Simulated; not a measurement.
Output of a run (abridged):

```
WARN the atoms were moved onto the symmetric positions of the space group found under crystal.symmetry.tolerance 1.0e-5 (fractional …
WARN basis.ecutwfc = 420 eV, the default
WARN dft: RAYON_NUM_THREADS=1 ignored (pool sized by the plan → 1); use --threads N
Pseudopotentials: kind: paw
Pseudopotential: Mg, paw, valence charge 10
Pseudopotential: Mo, paw, valence charge 14
Crystal: 16 atoms, lattice volume = 783.488 Å³
Basis set: ecut = 420 eV, 15349 PW (Γ), exchange–correlation on 90×90×320 points (8 copies of the dense FFT grid, shifted against one another)
Bands: 104, of which v1, the nominal top of the filled ones, is band 84 counted from 1 (83 counted from 0)
Symmetry: 6 space group operations
k-points: 4 of 16 (time reversal used)
Initial density: superposition of atomic densities (neutral atoms: chi_scale 0, normalization atom)
Starting moments: Σ|m| = 4 μB on 2 of 16 sites
Initial wavefunctions: pseudopotential atomic-orbital guess
Eigensolver: davidson
Functional: x = pbe(κ = 0.804, μ = 0.2195149727645171), c = pbe(β = 0.06672455060314922)
SCF iter   1: F=—  HF=-36841.063067 eV  |F-HF|=—  |Δ(HF+E_count)|=         —  Δρ=1.31e-2 (↑1.31e-2 ↓1.12e-2)  dr2=1.72e1  dr2_m=4.42e-1  M=2.017 μB ∫|m|=3.110 μB  β_m=0.61  ethr=3.10e-3  p=0.000 e·Å  D=1.23e-7 V/Å  ΔV_dip=-0.00 eV  [...]
Mixer restart at iter 1: flushing history
all-band conjugate gradients solve this SCF's bands
efield: sawtooth ramp at fractional position 0.9500 (placed from the atoms, in the widest stretch of the axis that holds none …
preconditioner: auto → Resta (q_TF=auto, 2.111 Å⁻¹)
spin=Collinear: Resta preconditioning applied to the charge; magnetization (m = ρ↑ − ρ↓) channel mixes plain (no charge-response kernel on spin).
   [... lines left out ...]
SCF iter  49: F=—  HF=-36838.413496 eV  |F-HF|=—  |Δ(HF+E_count)|=   3.80e-8  Δρ=1.97e-6 (↑1.97e-6 ↓1.78e-6)  dr2=4.44e-9  dr2_m=2.50e-8  M=2.854 μB ∫|m|=4.031 μB  β_m=1.00  ethr=1.14e-11  p=-0.036 e·Å  D=-8.40e-3 V/Å  ΔV_dip=0.20 eV  [...]
SCF iter  50: F=—  HF=-36838.413496 eV  |F-HF|=—  |Δ(HF+E_count)|=   3.99e-8  Δρ=1.23e-6 (↑1.04e-6 ↓1.23e-6)  dr2=3.38e-9  dr2_m=9.17e-9  M=2.854 μB ∫|m|=4.031 μB  β_m=1.00  ethr=2.64e-12  p=-0.036 e·Å  D=-8.40e-3 V/Å  ΔV_dip=0.20 eV  [...]
SCF iter  51: F=—  HF=-36838.413496 eV  |F-HF|=—  |Δ(HF+E_count)|=   1.20e-8  Δρ=9.10e-7 (↑6.94e-7 ↓9.10e-7)  dr2=2.75e-9  dr2_m=4.55e-9  M=2.854 μB ∫|m|=4.031 μB  β_m=1.00  ethr=2.01e-12  p=-0.036 e·Å  D=-8.40e-3 V/Å  ΔV_dip=0.20 eV  [...]
SCF iter  52: F=-36838.413496 eV  HF=-36838.413496 eV  |F-HF|=3.49e-10  |Δ(HF+E_count)|=   1.11e-8  Δρ=2.05e-7 (↑1.95e-7 ↓2.05e-7)  dr2=2.89e-10  dr2_m=2.59e-10  M=2.854 μB ∫|m|=4.032 μB  ethr=1.64e-12  p=-0.036 e·Å  D=-8.40e-3 V/Å  ΔV_dip=0.20 eV  [...]
SCF 1 converged in 52 iterations: F = -36838.413496 eV  dr2 = 2.89e-10
the last iteration of the SCF fills more bands at one k-point than at another: 85 at σ=↑ k=2 and 86 at σ=↑ k=0 …
Stability not checked (another_mixer)
SCF converged after 52 iterations
Magnetization: 2.8540 μB (85.4270 up, 82.5730 down)
Absolute magnetization: 4.0323 μB (∫|ρ↑−ρ↓|, with the PAW one-centre terms)
Spin contamination: 0.4263 ħ² per cell (⟨S²⟩ above its minimum at these occupations)
Per-site moments (μB) at R_I (Å): [(-0.017834631490419056, 1.2615466030168718), (-0.01783463149041892, 1.2615466030168716), (-0.017834631490418935, 1.261546603016872), (0.000410921551083566, 1.2127208112336536), (0.00041092155108351277, [...]
Free energy (F): -36838.413496 eV
Harris-Foulkes:  -36838.413496 eV  (|F-HF|=3.49e-10)
Internal energy: -36838.410362 eV  (E = F + TS)
E sigma→0 (E₀):  -36838.411929 eV
Entropy (-TS):   -0.003134 eV (-0.196 meV/atom)
Fermi energy:    0.905195 eV
Dipole field:    D = -0.008394 V/Å  (p = -0.036344 e·Å, saw-weighted, corrected)
Work function:   Φ+ = 4.0369 eV   Φ− = 3.8405 eV
Levels:          The Fermi level and band energies are counted from a zero that moves with the ramp; work functions are not
--- Per-component energies (eV) ---
  E_band       = -6275.468659
  E_kinetic    = 1804.710389
  E_local      = -128618.476964  (includes V_loc(G=0)·N_el)
  E_nonlocal   = 3041.822939
  E_hartree    = 59664.748823
  E_xc         = -708.780874
  E_vxc        = -898.476720  (∫ρ·V_xc dr)
  E_paw        = -10642.023180  (= ΣΔE_a)
  E_vpaw       = -934.627838  (= ΣTr[D̂ρ^β])
  E_aug_tail   = -0.001993  (compensation charges beyond the density's cutoff)
  E_efield     = 0.000153  (sawtooth field / dipole correction)
  E_vefield    = 0.083138  (∫n·V_field dr)
  E_ewald      = 38619.590347
  E_smearing   = -0.003134  (= −TS)
   [... lines left out ...]
  atom  12  Mg    -0.00000000    -0.00363704    -0.08415348
  atom  13  Mg    -0.00314977     0.00181852    -0.08415348
  atom  14  Mg    -0.00000000    -0.00000000    -0.01676482
  atom  15  Mo    -0.00000000    -0.00000000    -0.29446615
  atom  16  Mo    -0.00000000     0.00000000    -0.57988041
  max |Σ_I F_I| component: 4.94e-6 eV/Å
--- Band table (eV; the first three rows and the last of 8) ---
  k-point 0 ↑: bands = ["-75.1908", "-75.0497", "-75.0438", "-75.0410", "-75.0410", "-74.7745", "-74.7724", "-74.7724", "-74.5733", "-74.5712", "-74.5712", "-74.4908", "-74.4880", "-74.4880", "-60.2705", "-59.5633", "-41.9588", "-41.9428", [...]
  k-point 1 ↑: bands = ["-75.1908", "-75.0497", "-75.0436", "-75.0412", "-75.0410", "-74.7742", "-74.7726", "-74.7724", "-74.5730", "-74.5714", "-74.5712", "-74.4906", "-74.4882", "-74.4880", "-60.2705", "-59.5633", "-41.9587", "-41.9426", [...]
  k-point 2 ↑: bands = ["-75.1908", "-75.0497", "-75.0433", "-75.0414", "-75.0410", "-74.7738", "-74.7731", "-74.7724", "-74.5726", "-74.5719", "-74.5712", "-74.4904", "-74.4884", "-74.4880", "-60.2705", "-59.5633", "-41.9587", "-41.9423", [...]
  k-point 3 ↓: bands = ["-75.1915", "-75.0464", "-75.0433", "-75.0413", "-75.0409", "-74.7824", "-74.7817", "-74.7810", "-74.5765", "-74.5757", "-74.5750", "-74.4959", "-74.4939", "-74.4935", "-59.3674", "-58.8249", "-41.9582", "-41.9435", [...]
```

The structure:

```xyz
16
Lattice="6.2177 0.0000 0.0000 -3.1089 5.3847 0.0000 0.0000 0.0000 23.4012" Properties=species:S:1:pos:R:3 pbc="T T T"
Mg     3.1089     0.0126    10.4671
Mg     1.5653     2.6861    10.4671
Mg     4.6524     2.6861    10.4671
Mg     1.4700     0.8487     8.0000
Mg     3.1089     3.6873     8.0000
Mg     4.7478     0.8487     8.0000
Mg     0.0000     3.5898     8.0000
Mg     3.1089     0.0126    15.4012
Mg     1.5653     2.6861    15.4012
Mg     4.6524     2.6861    15.4012
Mg     1.4700     0.8487    12.9341
Mg     3.1089     3.6873    12.9341
Mg     4.7478     0.8487    12.9341
Mg     0.0000     3.5898    12.9341
Mo     0.0000     0.0000    10.4671
Mo     0.0000     0.0000    15.4012
```
Moments meant for the start (each program seeds them in its own way; μB, in the order of the atoms Mg Mg Mg Mg Mg Mg Mg Mg Mg Mg Mg Mg Mg Mg Mo Mo): 0.0 0.0 0.0 0.0 0.0 0.0 0.0 0.0 0.0 0.0 0.0 0.0 0.0 0.0 2.0 2.0.

Write an input that gives this output.

Other spellings and defaults could give the same log, and not every line can be read from it. The input that was run (DFT, PBE, plane waves, PAW files):

Input:
```yaml
# Mg7Mo
crystal:
  lattice:
    - [6.217730, 0.000000, 0.000000]
    - [-3.108865, 5.384712, 0.000000]
    - [0.000000, 0.000000, 23.401200]
  atoms:
    - { symbol: Mg, position: [0.501170, 0.002340, 0.447289] }
    - { symbol: Mg, position: [0.501170, 0.498830, 0.447289] }
    - { symbol: Mg, position: [0.997660, 0.498830, 0.447289] }
    - { symbol: Mg, position: [0.315220, 0.157610, 0.341863] }
    - { symbol: Mg, position: [0.842390, 0.684780, 0.341863] }
    - { symbol: Mg, position: [0.842390, 0.157610, 0.341863] }
    - { symbol: Mg, position: [0.333333, 0.666667, 0.341863] }
    - { symbol: Mg, position: [0.501170, 0.002340, 0.658137] }
    - { symbol: Mg, position: [0.501170, 0.498830, 0.658137] }
    - { symbol: Mg, position: [0.997660, 0.498830, 0.658137] }
    - { symbol: Mg, position: [0.315220, 0.157610, 0.552711] }
    - { symbol: Mg, position: [0.842390, 0.684780, 0.552711] }
    - { symbol: Mg, position: [0.842390, 0.157610, 0.552711] }
    - { symbol: Mg, position: [0.333333, 0.666667, 0.552711] }
    - { symbol: Mo, position: [0.000000, 0.000000, 0.447289], spin: 2.0 }
    - { symbol: Mo, position: [0.000000, 0.000000, 0.658137], spin: 2.0 }
kpoints:
  mp_grid:
    grid: [4, 4, 1]
hamiltonian:
  xc: pbe
  pseudopotentials:
    paw: { folder: ./paw }
    kind: paw
magnetization:
  spin_polarized: true
efield:
  axis: 3
  dipole_correction: true
scf:
  occupations:
    method: gaussian
    width: 0.05
output:
  forces: true
  eigenvalues: true
```

The starting cell comes from a database of computed structures (which also holds hypothetical and non-ambient phases and stackings), without a prior relaxation at this level. The slab is cut from that crystal, and its faces are unrelaxed. The magnetic order is the one reached from the typed start; others were not searched systematically.

The program is a quantum-chemistry and plane-wave code.
